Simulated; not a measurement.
Base system: Ta2GaC (space group P6_3/mmc, No. 194; a = 3.095 Å, c = 13.490 Å; a cell from a computed database, its experimental status unchecked). Axes: x lies along a and z along c of the hexagonal cell.

The change: biaxial strain +1.91 %, plane normal [001], relaxed out of plane (Cartesian); in-plane vectors clamped, the third vector and the atoms free.

Levels (PAW): PBEsol (420 eV, scalar-relativistic without spin-orbit coupling); PBEsol+SOC (420 eV, noncollinear with spin-orbit coupling).

The geometry is relaxed with PBEsol.

- PBEsol pressure = -3.7 GPa

### Question
How does going to PBEsol+SOC change the pressure?

### Answer
The pressure drops by 0.2 GPa (-3.7 GPa → -3.9 GPa).

Single points use the geometry relaxed with PBEsol. Differences between runs with and without spin-orbit coupling are approximate. No phonon test of stability was made. The runs without spin-orbit coupling are not spin-polarised.
